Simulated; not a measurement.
The parent structure is NbAs (space group I4_1md, No. 109; relaxed with 0.1 eV smearing).

```
NbAs
1.0
   -1.73693     1.73693     5.87465
    1.73693    -1.73693     5.87465
    1.73693     1.73693    -5.87465
Nb As
2 2
Direct
  0.99889   0.99889   0.00000
  0.74889   0.24889   0.50000
  0.41711   0.41711   0.00000
  0.16711   0.66711   0.50000
```

Cartesian axes are those of the cell as printed.

Level of theory: PBE, no SOC.

The change: uniaxial strain ε_xx = +4.87 %, all other strain components held at zero; the atoms relax in the strained cell.

Question: Predict the stress tensor and what it implies for the stiffness.

Answer: Stress of the strained cell less that of the base (GPa, compression positive):
```
  -11.4     0.0     0.0
    0.0    -5.7     0.0
    0.0     0.0    -4.5
```

Then −Δσ_ii/ε with ε = 0.0487 gives secant stiffness values (nonlinear terms included at this strain): C11 ≈ 235 GPa, C12 ≈ 118 GPa and C13 ≈ 92 GPa.

As a check, the harmonic strain energy −½ V₀ Δσ:ε is 31 meV/atom; the computed energy rise is 32 meV/atom.

Whether these cells are dynamically stable was not tested. The final runs are not spin-polarised.
